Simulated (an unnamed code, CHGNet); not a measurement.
For MoGe₂ (I4/mmm, No. 139, 3 atoms in the cell; start mp-10201), the machine-learned potential CHGNet-r²SCAN (trained on r²SCAN data) gives:

| Property | Result |
|---|---|
| lattice parameter a | 3.367 Å |
| lattice parameter c | 7.977 Å |

### Question
What does PBE in the unnamed code (plane waves, PAW) give for the same quantities?

### Answer

- lattice constant a: 3.336 Å (drops by 0.9 %)
- lattice parameter c: 8.289 Å (grows by 3.9 %)

Changes are worked out from the printed values.

Unless a cell is named, each level is at its own relaxed cell (CHGNet-r²SCAN 15.07, PBE 15.38 Å³/atom).

Caveats: the relaxation could not lower the start's symmetry, so the cell can be a saddle point above a distorted one (CHGNet-r²SCAN, PBE). The unnamed code's density-functional and Hartree–Fock values are scalar-relativistic unless marked +SOC, with PAW data made under PBE.

A start named mp-… is a Materials Project structure, which need not be a measured phase.

The unnamed code is a program for electronic structure.
